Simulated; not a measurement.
Related cells compared by their work function (top / bottom face where they differ).

Cell A: a slab of Rh (fcc, Fm-3m) cut along (111), 8 atoms, hexagonal cell of 2.71 Å (6.4 Å²), symmetry P-3m1 within 0.02 Å, 15.4 Å thick under 16 Å of vacuum, in-plane vectors held at the crystal's; planes from bottom to top: Rh × 8; all atoms within 0.5 Å of the crystal's sites, in a cell too small to show a reconstruction; spin state with PBE: run without spin, k-point mesh 20×20×1.
```
CELL_PARAMETERS angstrom
      2.70970     0.00000     0.00000
      1.35485     2.34667     0.00000
      0.00000     0.00000    31.48724
ATOMIC_POSITIONS crystal
  Rh 0.66667 0.66667 0.25563
  Rh 0.00000 0.00000 0.32457
  Rh 0.33333 0.33333 0.39432
  Rh 0.66667 0.66667 0.46485
  Rh 0.00000 0.00000 0.53515
  Rh 0.33333 0.33333 0.60568
  Rh 0.66667 0.66667 0.67543
  Rh 0.00000 0.00000 0.74437
```

Cell B: a slab of Rh (fcc, Fm-3m) cut along (111), 33 atoms, hexagonal cell of 5.42 Å (25.4 Å²), symmetry P3m1 within 0.02 Å, 16.4 Å thick under 16 Å of vacuum, in-plane vectors held at the crystal's; planes from bottom to top: Rh4 × 8 | H; added, foreign or displaced atoms, above the top plane: H bound to 3 Rh at 1.85 Å; spin state with PBE: run without spin, k-point mesh 8×8×1.
```
CELL_PARAMETERS angstrom
      5.41940     0.00000     0.00000
      2.70970     4.69334     0.00000
      0.00000     0.00000    32.12894
ATOMIC_POSITIONS crystal
  Rh 0.83336 0.33332 0.25018
  Rh 0.33332 0.33332 0.25018
  Rh 0.83333 0.83333 0.25014
  Rh 0.33332 0.83336 0.25018
  Rh 0.99997 0.99997 0.31762
  Rh 0.50006 0.99997 0.31762
  Rh 0.99997 0.50006 0.31762
  Rh 0.50000 0.50000 0.31763
  Rh 0.16667 0.16667 0.38604
  Rh 0.66664 0.16671 0.38609
  Rh 0.16671 0.66664 0.38609
  Rh 0.66664 0.66664 0.38609
  Rh 0.83328 0.33336 0.45522
  Rh 0.33336 0.33336 0.45522
  Rh 0.83333 0.83333 0.45523
  Rh 0.33336 0.83328 0.45522
  Rh 0.00003 0.00003 0.52420
  Rh 0.49994 0.00003 0.52420
  Rh 0.00003 0.49994 0.52420
  Rh 0.50000 0.50000 0.52422
  Rh 0.16667 0.16667 0.59328
  Rh 0.66641 0.16719 0.59323
  Rh 0.16719 0.66641 0.59323
  Rh 0.66641 0.66641 0.59323
  Rh 0.83316 0.33342 0.66182
  Rh 0.33342 0.33342 0.66182
  Rh 0.83333 0.83333 0.66139
  Rh 0.33342 0.83316 0.66182
  Rh 0.99754 0.99754 0.72990
  Rh 0.50491 0.99754 0.72990
  Rh 0.99754 0.50491 0.72990
  Rh 0.50000 0.50000 0.72935
  H  0.16667 0.16667 0.75944
```

Cell C: a slab of Rh (fcc, Fm-3m) cut along (111), 9 atoms, hexagonal cell of 2.71 Å (6.4 Å²), symmetry P3m1 within 0.02 Å, 16.4 Å thick under 16 Å of vacuum, in-plane vectors held at the crystal's; planes from bottom to top: Rh × 8 | H; added, foreign or displaced atoms, above the top plane: H bound to 3 Rh at 1.84 Å; spin state with PBE: run without spin, k-point mesh 20×20×1.
```
Rh8H
1.0
    2.70970     0.00000     0.00000
    1.35485     2.34667     0.00000
    0.00000     0.00000    32.12894
Rh H
8 1
Cartesian
  2.70970   1.56445   8.00785
  0.00000   0.00000  10.17827
  1.35485   0.78222  12.37437
  2.70970   1.56445  14.59648
  0.00000   0.00000  16.80939
  1.35485   0.78222  19.01936
  2.70970   1.56445  21.22190
  0.00000   0.00000  23.45471
  1.35485   0.78222  24.41557
```

Computed with an electronic-structure code (plane waves, PAW), its PAW set soft_1, cutoff 420 eV. The structures are at rest with PBE, within the held lattices. Neutral cells; Fermi-Dirac smearing of at most 0.10 eV in the solids, energies taken to zero width. Larger cells are relaxed from a start prepared with the learned potential CHGNet, on a coarser mesh till forces fall under 0.03 eV/Å, which some starts already meet. The structures are the rest points that the relaxations reached, not proven lowest. No correction for cell size. The runs are scalar-relativistic, without spin-orbit coupling. A dispersion term ran beside these levels; it doesn't touch the electrons. Vacuum level less Fermi level; the slabs are metallic.

**Question.** Give the work function (top / bottom face where they differ) (eV) at the level PBE, cell by cell.

**Answer.** 
```json
[
 {"system": "A", "PBE": "5.14"},
 {"system": "B", "PBE": "5.20 / 5.15"},
 {"system": "C", "PBE": "5.17 / 5.14"}
]
```

With PBE the top face's value is lowest for A and highest for B.

The program is a first-principles code.
